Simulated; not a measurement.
The reference is Cs2NaBiF6 (space group Fm-3m, No. 225; a = 9.152 Å).

All numbers come from Kohn–Sham DFT with the PBEsol functional, run with PAW and 420 eV plane waves, without spin-orbit coupling, earlier PAW set.

For the base:

The pressure is 0.01 GPa and the smallest direct gap is 5.17 eV. The valley order is a point along ⟨100⟩, about 0.1 Å⁻¹ from Γ 4.97 eV; a point along ⟨111⟩, about 0.1 Å⁻¹ from Γ 4.97 eV; a point along ⟨110⟩, about 0.1 Å⁻¹ from Γ 4.97 eV.

Modification: an isotropic linear strain of +5.00 %, atoms relaxed at fixed cell.

**Question.** What does the calculation give for the pressure after the change?

**Answer.** The pressure drops by 3.20 GPa, from 0.01 GPa to -3.19 GPa.

**Question.** What does the calculation give for the smallest direct gap after the change?

**Answer.** The smallest direct gap drops by 0.24 eV to 4.93 eV.

**Question.** What happens to the valley order?

**Answer.** The valley order (the lowest conduction-band minima on the path, energy above the VBM, named in the base's zone) changes from a point along ⟨100⟩, about 0.1 Å⁻¹ from Γ 4.97 eV; a point along ⟨111⟩, about 0.1 Å⁻¹ from Γ 4.97 eV; a point along ⟨110⟩, about 0.1 Å⁻¹ from Γ 4.97 eV to a point along ⟨111⟩, about 0.4 Å⁻¹ from Γ 4.85 eV; a point along ⟨110⟩, about 0.3 Å⁻¹ from Γ 4.88 eV; a point along ⟨100⟩, about 0.3 Å⁻¹ from Γ 4.90 eV.

**Question.** How does this affect the energy relative to the base?

**Answer.** The energy rises by 36 meV/atom.

With Bi present, leaving out spin-orbit coupling can change the band edges. No phonon test of stability was made.
